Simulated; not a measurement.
The starting structures come from a database of crystals and need not be the phases stable at ambient conditions.

 Where the default PAW files enter, the runs use the earlier of the program's two default sets.

The decay constant κ of evanescent states in the gap governs leakage through a thin film.

```yaml
crystal:
  lattice:
    - [6.09303, 0.00000, 0.00000]
    - [0.00000, 6.20939, 0.00000]
    - [0.00000, 2.45797, 5.69315]
  atoms:
    - { symbol: Fe, position: [0.00859, 0.70219, 0.29042] }
    - { symbol: Fe, position: [0.99141, 0.29781, 0.70958] }
    - { symbol: Fe, position: [0.50859, 0.79781, 0.70958] }
    - { symbol: Fe, position: [0.49141, 0.20219, 0.29042] }
    - { symbol: Sb, position: [0.63790, 0.62502, 0.14317] }
    - { symbol: Sb, position: [0.36210, 0.37498, 0.85683] }
    - { symbol: Sb, position: [0.13790, 0.87498, 0.85683] }
    - { symbol: Sb, position: [0.86210, 0.12502, 0.14317] }
    - { symbol: Se, position: [0.36171, 0.82806, 0.35376] }
    - { symbol: Se, position: [0.63829, 0.17194, 0.64624] }
    - { symbol: Se, position: [0.86171, 0.67194, 0.64624] }
    - { symbol: Se, position: [0.13829, 0.32806, 0.35376] }
```

Space group of this cell: P2_1/c. The cell is taken as given.

Transport runs along the normal of the first two printed cell vectors.

The gap is the functional's own. No spin-orbit coupling. Mid-gap values are interpolated on the energy grid.

State the band gap and the smallest decay constant κ at mid-gap according to the program with r2SCAN.

Gap 0.73 eV on a 6×6×6 mesh; κ = 0.200 1/Å, at (0.000, 0.333) of the in-plane reciprocal vectors. At the zone centre, at the nearest computed energy, the slowest state has κ = 0.26 1/Å.
